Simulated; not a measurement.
```yaml
crystal:
  lattice:
    - [4.04609, 0.00000, 0.00000]
    - [-2.02304, 3.50401, 0.00000]
    - [0.00000, 0.00000, 39.76908]
  atoms:
    - { symbol: Al, position: [0.00000, 0.00000, 0.00010] }
    - { symbol: As, position: [0.00000, 0.00000, 0.06264] }
    - { symbol: Al, position: [0.66667, 0.33333, 0.08344] }
    - { symbol: As, position: [0.66667, 0.33333, 0.14580] }
    - { symbol: Al, position: [0.33333, 0.66667, 0.16661] }
    - { symbol: As, position: [0.33333, 0.66667, 0.22897] }
    - { symbol: Al, position: [0.00000, 0.00000, 0.24995] }
    - { symbol: As, position: [0.00000, 0.00000, 0.31249] }
    - { symbol: Al, position: [0.33333, 0.66667, 0.33343] }
    - { symbol: As, position: [0.33333, 0.66667, 0.39597] }
    - { symbol: Al, position: [0.00000, 0.00000, 0.41677] }
    - { symbol: As, position: [0.00000, 0.00000, 0.47913] }
    - { symbol: Al, position: [0.66667, 0.33333, 0.49995] }
    - { symbol: As, position: [0.66667, 0.33333, 0.56231] }
    - { symbol: Al, position: [0.33333, 0.66667, 0.58328] }
    - { symbol: As, position: [0.33333, 0.66667, 0.64582] }
    - { symbol: Al, position: [0.66667, 0.33333, 0.66677] }
    - { symbol: As, position: [0.66667, 0.33333, 0.72931] }
    - { symbol: Al, position: [0.33333, 0.66667, 0.75010] }
    - { symbol: As, position: [0.33333, 0.66667, 0.81246] }
    - { symbol: Al, position: [0.00000, 0.00000, 0.83328] }
    - { symbol: As, position: [0.00000, 0.00000, 0.89564] }
    - { symbol: Al, position: [0.66667, 0.33333, 0.91661] }
    - { symbol: As, position: [0.66667, 0.33333, 0.97915] }
```

Method: PBE (plane waves to 420 eV, PAW). Spin–orbit coupling is left out; PBE gaps are too small against experiment. Its k-point mesh 9×9×1, Fermi–Dirac width 0.01 eV.

Q: Which polytype is this, and how does it compare with the cubic form?

A: AlAs 12R (hcch), stacking ACBABACBCBAC, hexagonality 50 %, space group R3m (a stacking that need not occur in nature); +2.6 meV/atom against 3C, layer spacing over a = 0.8191 (ideal 0.8165), PBE gap 1.62 eV.
